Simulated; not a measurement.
Step 1 of the relaxation of S on the N site in beta Si3N4, charge 0: positions (Å) and forces (eV/Å). Computed with PBE, PAW (plane waves to 420 eV). 2×2×2 shifted k-points, spin-polarised from a moment of 1 μB. The relaxation began from the geometry relaxed at the charge before, with small random moves.

```
84
Lattice="7.6637 0.0000 0.0000 0.0000 13.2739 0.0000 0.0000 0.0000 8.7798" Properties=species:S:1:pos:R:3:forces:R:3 pbc="T T T"
Si     0.2099     2.3018     0.7218    0.5081    0.6992    0.8702
Si     1.6472     5.6724     0.7387    0.6867   -0.1295   -0.5583
Si     1.6241     8.2461     2.2130    0.0324   -0.3067   -0.0067
Si     2.2357    11.7193     0.7284    0.0619   -0.0497    0.1000
Si     2.4833     1.1029     2.2158    0.0239   -0.2576   -0.1681
Si     3.6168     3.8820     2.2468   -0.9562    0.6143   -0.5640
Si     4.0597     9.3380     0.7348    0.1583    0.0375    0.0864
Si     5.2247    12.1113     0.7305   -0.1304   -0.0247   -0.0431
Si     5.3909     1.4830     2.2333    0.8737    0.3426   -0.4649
Si     5.7634     5.2836     0.7531   -0.4200    0.1685   -0.4504
Si     6.2974     7.8193     2.2282   -0.7488    0.6541   -0.3562
Si     7.4472    10.6014     2.2017    0.1614   -0.3173   -0.1669
S      0.0051     4.4346     0.7658   -0.1786   -0.5518   -0.0341
N      0.0043     8.8624     2.1958    0.2057    0.3484    0.0828
N      1.0573     2.0515     2.2301   -1.1774    0.5193   -0.3363
N      1.3935    11.2775     2.1989   -0.0334    0.0254   -0.0326
N      1.5626     6.4950     2.2340   -0.0075    0.2496    0.4273
N      2.4304     0.1789     0.7288   -0.0220   -0.0302    0.0499
N      2.4623     8.6479     0.7348   -0.1505    0.1127   -0.0888
N      2.8710     4.4200     0.7227   -0.3838    0.4882    0.7914
N      3.8295     2.1900     2.1928    0.0864   -0.3757    0.1352
N      3.8403    11.0595     0.7384    0.0158    0.0285   -0.0465
N      4.8558     8.8462     2.2029    0.3905   -0.1598    0.3722
N      5.1401     4.6795     2.2399   -0.1227    0.1328   -0.1581
N      5.2402    13.0477     2.2096   -0.0919   -0.3268    0.0386
N      6.1512     6.9505     0.7371    0.1107   -0.5260   -0.3792
N      6.2588     1.8431     0.7380   -0.7890   -0.1697    0.0061
N      6.6430    11.0965     0.7293    0.0037    0.0868    0.1548
Si     0.1791     2.6913     3.6519    1.0503   -0.0214    0.0564
Si     1.4095     5.5090     3.6785   -0.5876   -0.8014   -0.5001
Si     1.6071     8.1886     5.1217    0.0718   -0.1592    0.1419
Si     2.2379    11.7134     3.6705    0.0935    0.1872   -0.2125
Si     2.4422     1.1426     5.1204   -0.0554    0.0982   -0.0223
Si     3.5956     3.9231     5.1252    0.0447   -0.1207   -0.1388
Si     4.0571     9.3495     3.6726    0.0967   -0.3955   -0.1956
Si     5.2225    12.1014     3.6687   -0.0406    0.2121    0.1899
Si     5.4316     1.5347     5.1272    0.0921   -0.0449    0.0775
Si     6.0369     5.0996     3.6445    0.6015    0.3189    0.7531
Si     6.2900     7.8104     5.1255   -0.0031   -0.3536   -0.1226
Si     7.4513    10.5884     5.1238    0.1388   -0.2256   -0.0189
N     -0.0196     4.4239     3.6916    0.4315    0.3501   -0.2810
N      0.0003     8.8532     5.1239    0.1598    0.2861   -0.0130
N      1.0248     2.1686     5.1199   -0.2231    0.0763    0.0269
N      1.3880    11.2833     5.1206   -0.2007   -0.0887    0.0129
N      1.4287     6.4407     5.1216    0.1321    0.3673    0.3460
N      2.4453     0.1734     3.6713    0.1089   -0.2388    0.1696
N      2.4505     8.6732     3.6792    0.0316    0.1308   -0.0200
N      2.7539     4.3959     3.6730    0.2112   -0.0450    0.0155
N      3.8303     2.2017     5.1247   -0.0736   -0.0054   -0.0328
N      3.8455    11.0564     3.6706   -0.1497    0.1664    0.0646
N      4.8755     8.8146     5.1224   -0.1946    0.1921    0.0231
N      5.1867     4.6660     5.1258   -0.2797   -0.0519   -0.5169
N      5.2636    13.0744     5.1249    0.0210   -0.1788   -0.0855
N      6.2758     6.8458     3.6569   -0.1040   -0.2576    0.2244
N      6.2676     1.9983     3.6599   -0.5691   -0.3191   -0.0704
N      6.6405    11.0933     3.6610    0.0317   -0.0184    0.0855
Si     0.2311     2.7089     6.5949   -0.6746   -0.0896   -0.7428
Si     1.4034     5.4522     6.5752   -0.4523    1.1844    0.0405
Si     1.6219     8.2431     8.0371    0.0235   -0.6642   -0.2116
Si     2.2354    11.7191     6.5721    0.1747   -0.0465    0.1739
Si     2.4807     1.0970     8.0283   -0.2097    0.4706    0.0770
Si     3.5763     3.9345     8.0073    0.5294   -0.9933    0.4707
Si     4.0575     9.3495     6.5732   -0.0268   -0.2534    0.0626
Si     5.2213    12.1080     6.5794    0.0776    0.0498   -0.0527
Si     5.4268     1.5170     7.9996   -0.4723   -0.4712    1.0399
Si     6.0307     5.1042     6.5506    0.5649    0.1902    1.2688
Si     6.2629     7.8388     7.9947    0.2370    0.1415    1.2189
Si     7.4490    10.5940     8.0481    0.1903   -0.1350   -0.0674
N      0.0036     4.4464     6.5627   -0.6219   -0.5145    0.2435
N      0.0058     8.8627     8.0526   -0.1391    0.1595   -0.0963
N      0.9921     2.0749     8.0081    1.1889   -0.7021    0.2514
N      1.3952    11.2795     8.0435   -0.1031   -0.0189    0.0069
N      1.5416     6.4790     7.9870    0.1732    0.3622    0.3796
N      2.4447     0.1709     6.5704   -0.0189   -0.0358   -0.1270
N      2.4560     8.6685     6.5675   -0.0564    0.1134    0.0437
N      2.7479     4.3979     6.5765    0.4257   -0.3341   -0.4012
N      3.8259     2.1905     8.0497   -0.0431    0.3926   -0.1515
N      3.8470    11.0580     6.5743   -0.2285    0.1364   -0.0494
N      4.8594     8.8484     8.0433   -0.1272    0.1518   -0.3822
N      5.1303     4.6903     8.0380    0.4116    0.3563   -0.8250
N      5.2358    13.0461     8.0390    0.0434    0.3231   -0.1022
N      6.2735     6.8524     6.5954   -0.2008   -0.4520   -0.6408
N      6.2689     2.0014     6.5956    0.4757    0.2949   -0.6662
N      6.6442    11.0912     6.5828   -0.0844    0.0423    0.0212
```

The cell's energy here lies 1.55 eV above the relaxed end, reached after 14 steps.
